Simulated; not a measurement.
**KNbO3, alloy series**

Base system: KNbO₃ in the cubic perovskite structure (space group Pm-3m, No. 221; a = 4.026 Å).

The other end (x = 1) is KNbSe3 in the cubic perovskite structure (space group Pm-3m, No. 221; a hypothetical phase, not in the database extracts checked): 26.90 Å³/atom, gap zero; this end may not be an ambient phase.

Se replaces a fraction x of O; each row is one arrangement (x, atoms in the cell, starting space group or random), fully relaxed.

Method: PBE, scalar-relativistic without spin-orbit coupling.

Notes on the quantities. mixing energy: to 0.01 eV only: unlike meshes or grids; against an end that may be hypothetical.

| variant | band gap | mixing energy | shortest interatomic distance |
|---|---|---|---|
| base | 1.53 eV | – | 2.013 Å |
| x(Se) = 0.167, 10 atoms, P4/mmm | 0.48 eV | +0.30 eV/atom | 1.996 Å |
| x(Se) = 0.167, 10 atoms, Pmmm | 0.34 eV | +0.24 eV/atom | 1.964 Å |
| x(Se) = 0.333, 10 atoms, Amm2 | 1.12 eV | +0.09 eV/atom | 1.800 Å |
| x(Se) = 0.333, 10 atoms, Pmm2 | 0.65 eV | +0.10 eV/atom | 1.839 Å |
| x(Se) = 0.5, 10 atoms, Cmmm | zero | +0.08 eV/atom | 1.990 Å |
| x(Se) = 0.5, 10 atoms, Pmm2 | zero | +0.24 eV/atom | 1.900 Å |
| x(Se) = 0.667, 10 atoms, Imma | zero | +0.10 eV/atom | 1.987 Å |

These are small ordered cells, not random alloys; other orderings at the same x differ. No phonon test of stability was made. No Hubbard U is applied, and correlation can decide whether such a compound is a metal. The final runs are not spin-polarised. Many cubic perovskites are stable only at high temperature; tilts and polar distortions were not tested. KNbSe3 has a high density of states at the Fermi level and may be magnetic at this level. Under x(Se) = 0.167, 10 atoms, P4/mmm, x(Se) = 0.167, 10 atoms, Pmmm and x(Se) = 0.333, 10 atoms, Amm2 and more the cell changed shape so far that it is another structure. This is not the structure that KNbO3 has at room temperature and ambient pressure. The zero or small gap of K2Nb2Se3O3 can change with the level of theory.
